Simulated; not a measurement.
Structure of molten In$_{9}$Ga$_{9}$Zn$_{9}$O$_{36}$ (periodic cell): The frame is taken from the liquid, at a set temperature of 2300 K (mean kinetic temperature of the stretch 2607 K), run with the CHGNet potential and a short-range wall. O atoms were pushed apart under 1.9 Å during the dynamics, to hinder bonds among them. The volume is set by the preparation, not predicted. It is a model cell: composition and starting density were chosen by hand, and all elements were melted together. Levels lie close to the Fermi energy in this frame, and no moments were tried. The stretch lasted under a few ps.

```yaml
crystal:
  lattice:
    - [9.26442, 0.00000, 0.00000]
    - [0.00000, 9.26442, 0.00000]
    - [0.00000, 0.00000, 9.26442]
  atoms:
    - { symbol: In, position: [0.53611, 0.16432, 0.03373] }
    - { symbol: In, position: [0.52223, 0.82152, 0.71076] }
    - { symbol: In, position: [0.20451, 0.32414, 0.88015] }
    - { symbol: In, position: [0.12895, 0.17228, 0.25585] }
    - { symbol: In, position: [0.93873, 0.56905, 0.30629] }
    - { symbol: In, position: [0.12928, 0.97869, 0.58694] }
    - { symbol: In, position: [0.82011, 0.87068, 0.50001] }
    - { symbol: In, position: [0.26723, 0.46280, 0.20326] }
    - { symbol: In, position: [0.56794, 0.50248, 0.61602] }
    - { symbol: Ga, position: [0.73406, 0.71289, 0.99379] }
    - { symbol: Ga, position: [0.45378, 0.75480, 0.41714] }
    - { symbol: Ga, position: [0.85708, 0.00778, 0.17636] }
    - { symbol: Ga, position: [0.82594, 0.56482, 0.81051] }
    - { symbol: Ga, position: [0.49646, 0.16547, 0.70782] }
    - { symbol: Ga, position: [0.48943, 0.52284, 0.99289] }
    - { symbol: Ga, position: [0.19905, 0.38630, 0.54463] }
    - { symbol: Ga, position: [0.10930, 0.81338, 0.20900] }
    - { symbol: Ga, position: [0.90391, 0.36392, 0.00717] }
    - { symbol: Zn, position: [0.62993, 0.42854, 0.29448] }
    - { symbol: Zn, position: [0.84737, 0.03365, 0.84039] }
    - { symbol: Zn, position: [0.76815, 0.21362, 0.46733] }
    - { symbol: Zn, position: [0.92272, 0.38166, 0.62745] }
    - { symbol: Zn, position: [0.08400, 0.75881, 0.86280] }
    - { symbol: Zn, position: [0.31737, 0.88177, 0.10558] }
    - { symbol: Zn, position: [0.48899, 0.12499, 0.38939] }
    - { symbol: Zn, position: [0.22230, 0.01490, 0.84210] }
    - { symbol: Zn, position: [0.18828, 0.69266, 0.56306] }
    - { symbol: O, position: [0.69381, 0.14453, 0.25782] }
    - { symbol: O, position: [0.59007, 0.94134, 0.47470] }
    - { symbol: O, position: [0.74391, 0.43903, 0.45778] }
    - { symbol: O, position: [0.90376, 0.85161, 0.00287] }
    - { symbol: O, position: [0.10500, 0.62007, 0.18012] }
    - { symbol: O, position: [0.82678, 0.81636, 0.24650] }
    - { symbol: O, position: [0.83177, 0.15554, 0.99209] }
    - { symbol: O, position: [0.02628, 0.56752, 0.86345] }
    - { symbol: O, position: [0.91080, 0.03042, 0.61303] }
    - { symbol: O, position: [0.10783, 0.34624, 0.09484] }
    - { symbol: O, position: [0.23742, 0.77805, 0.97702] }
    - { symbol: O, position: [0.33252, 0.50146, 0.61485] }
    - { symbol: O, position: [0.04744, 0.92706, 0.78156] }
    - { symbol: O, position: [0.01379, 0.36061, 0.44225] }
    - { symbol: O, position: [0.10113, 0.98285, 0.10879] }
    - { symbol: O, position: [0.80385, 0.51644, 0.12426] }
    - { symbol: O, position: [0.28985, 0.78411, 0.70198] }
    - { symbol: O, position: [0.79122, 0.36393, 0.76014] }
    - { symbol: O, position: [0.59761, 0.69322, 0.54013] }
    - { symbol: O, position: [0.09447, 0.27752, 0.68771] }
    - { symbol: O, position: [0.96524, 0.03499, 0.34015] }
    - { symbol: O, position: [0.29423, 0.49833, 0.97588] }
    - { symbol: O, position: [0.59719, 0.60067, 0.81109] }
    - { symbol: O, position: [0.33643, 0.14348, 0.95889] }
    - { symbol: O, position: [0.54886, 0.72280, 0.10396] }
    - { symbol: O, position: [0.27256, 0.26444, 0.37891] }
    - { symbol: O, position: [0.48138, 0.34306, 0.15308] }
    - { symbol: O, position: [0.41907, 0.99756, 0.22833] }
    - { symbol: O, position: [0.29854, 0.10332, 0.64263] }
    - { symbol: O, position: [0.90823, 0.66459, 0.51092] }
    - { symbol: O, position: [0.18256, 0.81667, 0.39727] }
    - { symbol: O, position: [0.51384, 0.27169, 0.51750] }
    - { symbol: O, position: [0.47399, 0.56529, 0.36365] }
    - { symbol: O, position: [0.54684, 0.01752, 0.82065] }
    - { symbol: O, position: [0.54040, 0.33107, 0.84099] }
    - { symbol: O, position: [0.76215, 0.79644, 0.78711] }
```

Level of theory: PBE, scalar-relativistic without spin-orbit coupling (plane waves to 420 eV, PAW). Sampling: the zone centre alone; Fermi-Dirac width 0.1 eV; no spin polarisation. One k-point is coarse where levels lie close to the Fermi energy, as here: forces can move by some tenths of an eV/Å on a denser mesh.

Problem. What static pressure (without the ions' kinetic part) does the frame have on this sampling and cutoff?

Solution. 4.92 GPa

Problem. What forces act on the atoms?

Solution. 
```csv
atom,Fx,Fy,Fz
In1,2.04,-0.52,0.78
In2,0.35,0.53,0.95
In3,0.79,0.03,-0.50
In4,-1.32,-1.97,-0.84
In5,-2.62,-0.66,2.46
In6,0.31,0.75,-3.31
In7,-2.01,-1.50,-1.86
In8,2.56,0.35,1.32
In9,-1.07,-5.41,-1.06
Ga10,-0.85,3.22,3.20
Ga11,1.24,1.42,-1.89
Ga12,-1.55,0.02,-0.95
Ga13,0.48,0.53,-2.01
Ga14,-1.25,2.45,-1.41
Ga15,0.75,0.26,-0.74
Ga16,0.05,-3.02,-1.62
Ga17,-2.42,0.21,0.33
Ga18,-0.44,-0.65,0.73
Zn19,-1.33,-0.15,-1.48
Zn20,0.78,-2.22,-1.99
Zn21,-0.18,-0.28,-1.20
Zn22,1.32,-0.09,-2.56
Zn23,-0.96,-2.17,0.56
Zn24,4.34,2.29,0.62
Zn25,-0.31,-1.91,-1.91
Zn26,1.55,-0.08,1.64
Zn27,-0.51,-2.33,-0.37
O28,0.66,0.04,-0.10
O29,-0.92,0.16,0.56
O30,0.34,-0.99,0.33
O31,-1.99,-0.61,0.41
O32,0.58,-0.01,0.29
O33,0.51,-0.78,0.98
O34,0.15,1.79,1.84
O35,-2.20,-1.72,-0.67
O36,-2.35,2.68,-0.08
O37,-2.92,-2.06,-0.29
O38,1.26,-0.53,0.17
O39,-1.05,0.90,0.42
O40,-0.05,1.60,1.15
O41,0.65,1.54,-1.09
O42,0.38,1.76,0.62
O43,-0.10,-1.08,-1.30
O44,1.23,1.57,0.16
O45,-0.71,1.34,2.59
O46,1.05,2.46,0.69
O47,0.91,0.48,1.40
O48,0.85,1.30,1.08
O49,1.31,0.90,-0.04
O50,-0.30,-0.12,2.82
O51,-3.24,0.13,-0.85
O52,0.93,-1.95,-2.42
O53,1.01,1.67,0.23
O54,0.59,2.56,0.18
O55,-0.16,0.27,-0.04
O56,1.43,-0.02,0.78
O57,1.68,0.05,0.72
O58,0.90,0.54,0.74
O59,1.67,-0.06,3.14
O60,-2.41,-0.50,-2.06
O61,1.37,-0.74,0.61
O62,-1.14,-1.31,-0.08
O63,0.35,-0.35,0.21
```
(forces in eV/Å)
